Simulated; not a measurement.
Here is the system:

```yaml
crystal:
  lattice:
    - [1.66147, -5.09300, 0.00000]
    - [1.66147, 5.09300, 0.00000]
    - [0.00000, 0.00000, 4.25057]
  atoms:
    - { symbol: P, position: [0.89405, 0.10595, 0.07506] }
    - { symbol: P, position: [0.10595, 0.89405, 0.92494] }
    - { symbol: P, position: [0.39405, 0.60595, 0.42494] }
    - { symbol: P, position: [0.60595, 0.39405, 0.57506] }
```

No spin polarisation.

Method: plane-wave PAW DFT at the PBE-D3(BJ) level (unnamed code 420 eV), no spin-orbit coupling, earlier PAW set. Settings: 18×18×14 k-points, 0.1 eV Fermi–Dirac smearing.

Predict the stress (xx, yy, zz, yz, xz, xy; compression positive).

(-1.0, 0.0, -0.9, 0.0, 0.0, 0.0) GPa.

What is the computed band gap?

Zero.

What is the computed space group?

Cmce (No. 64).

The cells carry an imposed strain or load. Whether these cells are dynamically stable was not tested. The cell was made from P in the black-P type structure (space group Cmce, No. 64; layered, stacked along the Cartesian y axis) by this change: uniaxial strain ε_zz = +2.23 %. A zero or small gap of P can be the functional's error rather than a property of the material.
